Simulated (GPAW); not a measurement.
GPAW run on NbH (I4/mmm, 2 atoms in the cell): zone-centre phonon calculation.

Method of the run: LDA (Perdew-Wang 92), GPAW PAW datasets LDA (gpaw-data 1.0.1) (plane waves; GPAW 25.7.0).

```
NbH
1.0
   -1.59893     1.59893     1.97438
    1.59893    -1.59893     1.97438
    1.59893     1.59893    -1.97438
Nb H
1 1
Direct
  0.00000   0.00000   0.00000
  0.50000   0.50000   0.00000
```

Reference input (self-consistent single point, DFT LDA (Perdew-Wang 92), plane waves, GPAW PAW datasets LDA (gpaw-data 1.0.1)): mode = pw; ecut = 800 eV; xc = LDA; kpts = 7 7 7; mesh shift (steps) = 0 0 0; occupations.name = fermi-dirac; occupations.width = 0.1 eV; nbands = -10; convergence.density = 1e-05 e/electron; convergence.energy = 1e-05 eV/electron; symmetry.symmorphic = false; symmetry.tolerance = 0.0005. This run's input differs from it in these lines:

```diff
@@ -2,2 +2,3 @@
 from ase.units import GPa
+from ase.vibrations import Vibrations
 from gpaw import GPAW, PW, FermiDirac
@@ -15,6 +16,6 @@
             kpts=(7, 7, 7),
-            occupations=FermiDirac(0.1),
+            occupations=FermiDirac(0.2),
             nbands=-10,
             convergence={'density': 1e-05, 'energy': 1e-05},
-            symmetry={'symmorphic': False, 'tolerance': 0.0005},
+            symmetry={'point_group': False},
             maxiter=100,
@@ -32 +33,6 @@
 
+vib = Vibrations(atoms, delta=0.02)
+vib.run()
+vib.summary()
+frequencies = vib.get_frequencies()
+
```

The program printed (abridged):

```
     iter     time        total  log10-change:
                         energy   eigst   dens
iter:   1 --:--:--   -16.418253
iter:   2 --:--:--   -16.229388   -1.88  -1.07
iter:   3 --:--:--   -15.377751   -1.40  -1.11
iter:   4 --:--:--   -15.378372   -3.65  -1.86
iter:   5 --:--:--   -15.352081   -2.87  -1.88
iter:   6 --:--:--   -15.350629   -4.88  -2.70
iter:   7 --:--:--   -15.349914   -4.87  -2.92
iter:   8 --:--:--   -15.349858   -5.92  -3.55
iter:   9 --:--:--   -15.349880c  -6.75  -3.74
iter:  10 --:--:--   -15.349868c  -7.22  -4.09
iter:  11 --:--:--   -15.349867c  -9.07c -4.88
iter:  12 --:--:--   -15.349868c  -9.83c -4.94
iter:  13 --:--:--   -15.349869c  -9.31c -4.97
iter:  14 --:--:--   -15.349869c -11.31c -5.73c
Converged after 14 iterations.

Dipole moment: (0.000000, -0.000000, 0.000000) |e|*Ang

Energy contributions relative to reference atoms: (reference = -103807.659017)

Kinetic:         +0.604935
Potential:       -5.460288
External:        +0.000000
XC:             -10.350589
Entropy (-ST):   -0.134022
Local:           -0.076916
SIC:             +0.000000
--------------------------
Free energy:    -15.416880
Extrapolated:   -15.349869

Showing only first 2 kpts
 Kpt  Band  Eigenvalues  Occupancy
  0     5     10.45681    1.93082
  0     6     10.45681    1.93082
  0     7     11.82216    0.05875
  0     8     12.08453    0.01617

  1     5      9.82409    1.99698
  1     6     11.13678    0.96458
  1     7     11.15564    0.91760
  1     8     12.14638    0.01189

Fermi level: 11.12261

No gap
   [... lines left out ...]
Atomic positions and initial magnetic moments
Free energy:    -15.416881
Fermi level: 11.12250
No gap
Atomic positions and initial magnetic moments
Free energy:    -15.416881
Fermi level: 11.12249
No gap
Atomic positions and initial magnetic moments
Free energy:    -15.416881
   [... lines left out ...]

Fermi level: 11.12214

No gap
No difference between direct/indirect transitions

Forces in eV/Ang:
  0 Nb   -0.00000   -0.00000    0.17561
  1 H    -0.00000    0.00000   -0.17594

---------------------
  #    meV     cm^-1
---------------------
  0    5.0i     40.7i
  1    5.0i     39.9i
  2    1.8i     14.5i
  3    0.5i      4.2i
  4    1.2       9.9
  5  192.0    1548.9
---------------------
Zero-point energy: 0.097 eV
```

The run converged in 14 iterations. GPAW prints stress with tension positive. 

Summary of the result:
```
Quantity                                                                       Result
--------------------------------------------------------  ---------------------------
Pressure                                                                    -9.21 GPa
Zone-centre frequencies (cm⁻¹; negative means imaginary)  -41, -40, -15, -4, 10, 1549
```

The starting cell comes from a database of computed structures (which also holds hypothetical and non-ambient phases and stackings), without a prior relaxation at this level. Its lattice was rescaled by up to half a per cent. Spin polarisation is off. Three of the six zone-centre modes are rigid translations, which should lie at zero. All the values but the highest are close to the numerical noise of the finite-displacement forces, so the small imaginary ones don't establish an instability. With a pressure of about -9 GPa the cell is away from its equilibrium volume at this level.

Cost on one core of a shared machine: roughly 4 min.
